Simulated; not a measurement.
**Effect of ↑↓ start, q = (0, 0, 1/2), 2 atoms on Fe**

Start from Fe in the bcc (W type) structure (space group Im-3m, No. 229; a = 2.787 Å; ferromagnetic).

One thing is altered: the moments start antiparallel in the pattern ↑↓ in a 2-atom cell (cell doubled with q = (0, 0, 1/2) in the reciprocal basis of the base), and the cell is relaxed again.

Calculations: PBEsol/PAW, without spin-orbit coupling. k-mesh 19×19×13 (Γ-centred); smearing 0.05 eV (Fermi–Dirac), for the changed cell.

The space group (of the atoms, moments ignored) becomes I4/mmm (No. 139) (base: Im-3m (No. 229)) and the shortest interatomic distance shrinks by 2.0 pm, from 241.4 pm to 239.4 pm. The energy goes up by 0.03 eV/atom (to 0.01 eV only: unlike meshes or grids) and the band gap is still zero. The magnetic state goes from ferromagnetic to antiferromagnetic (moments cancel).

Cost of the whole job for the changed cell (relaxation, final SCF and bands): around 4 core-minutes (rough).

The magnetic state is the one reached from the starting moments; the real material's order can differ, and small cells can't hold many antiferromagnetic ones. Whether these cells are dynamically stable was not tested. The base started in Fmmm and relaxed to Im-3m at this level.
